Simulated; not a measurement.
C: response to strain

The reference is C in the diamond structure (space group Fd-3m, No. 227; a = 3.5716 Å). Axes: x, y, z lie along the cube axes.

Strains are applied to the cell and any free atomic positions relax; under biaxial strain the out-of-plane vector relaxes too.

Calculations: plane-wave PAW DFT at the PBE level (unnamed code 420 eV), no spin-orbit coupling.

Candidates:
(a) biaxial strain +0.42 %, plane normal [111], relaxed out of plane
(b) biaxial strain −0.83 %, plane normal [111], relaxed out of plane
(c) biaxial strain −2.50 %, plane normal [111], relaxed out of plane

Task: Order them by out-of-plane strain, highest first.

Result: (c) biaxial strain −2.50 %, plane normal [111], relaxed out of plane (+0.28 %), (b) biaxial strain −0.83 %, plane normal [111], relaxed out of plane (+0.09 %), (a) biaxial strain +0.42 %, plane normal [111], relaxed out of plane (-0.04 %)

Stability against distortions was not tested.
